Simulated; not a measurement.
We look at the energy of the reaction as written. Reaction: Zr (hcp) + 2 Se (P3₁21) → cell A. Negative: the products are lower in energy.

Cell A: a layer of ZrSe2 (CdI2 type, P-3m1), 3 atoms, hexagonal cell of 3.73 Å (12.1 Å²), symmetry P-3m1 within 0.02 Å, 3.2 Å thick under 16 Å of vacuum, in-plane vectors held at the crystal's; planes from bottom to top: Se | Zr | Se; all atoms within 0.5 Å of the crystal's sites, in a cell too small to show a reconstruction; spin state with PBE: run without spin, k-point mesh 9×9×1.
```xyz
3
Lattice="3.7348 0.0000 0.0000 -1.8674 3.2345 0.0000 0.0000 0.0000 18.9451" Properties=species:S:1:pos:R:3 pbc="T T T"
Se     1.8674     1.0782     7.8698
Zr     0.0000     0.0000     9.4725
Se     0.0000     2.1563    11.0753
```

Reference: Zr (hcp, P6₃/mmc), 2 atoms in the cell, k-point mesh 24×24×12 on the run's own vectors. Conventional cell: a = b = 3.1825 Å, c = 5.1202 Å, α = β = 90.00°, γ = 120.00°.

Reference: Se (P3₁21), 3 atoms in the cell, k-point mesh 12×12×8 on the run's own vectors. Conventional cell: a = b = 4.066 Å, c = 5.131 Å, α = β = 90.00°, γ = 120.00°.

Computed with an electronic-structure code (plane waves, PAW), the program's default PAW set, cutoff 420 eV. The structures are at rest with PBE+D3(BJ), within the held lattices; other levels are single points on them. HSE06 runs on coarser k-point meshes, mended by the PBE difference between the two meshes. Some cells are metallic or hold partly filled levels, where a hybrid on a coarse mesh is less sure. Neutral cells; Fermi-Dirac smearing of at most 0.10 eV in the solids, energies taken to zero width. The lattices are those relaxed with PBE+D3(BJ), so at other levels the solids can be strained, which adds to the spread. A dispersion term (D3(BJ), or D4 for r2SCAN) was computed beside these levels and is taken off wherever the name lacks it. No zero-point or thermal terms.

Give the value at the level PBE.

-4.12 eV, for Zr (hcp) + 2 Se (P3₁21) → cell A.

List the value at the remaining levels and say how far they part.


```json
[
 {"Functional": "PBE+D3(BJ)", "value (eV)": "-3.68", "less PBE": "0.44"},
 {"Functional": "HSE06", "value (eV)": "-4.82", "less PBE": "-0.70"}
]
```

The levels shown span 1.14 eV, from HSE06 (-4.82) to PBE+D3(BJ) (-3.68).

The program is a code for electronic structure.
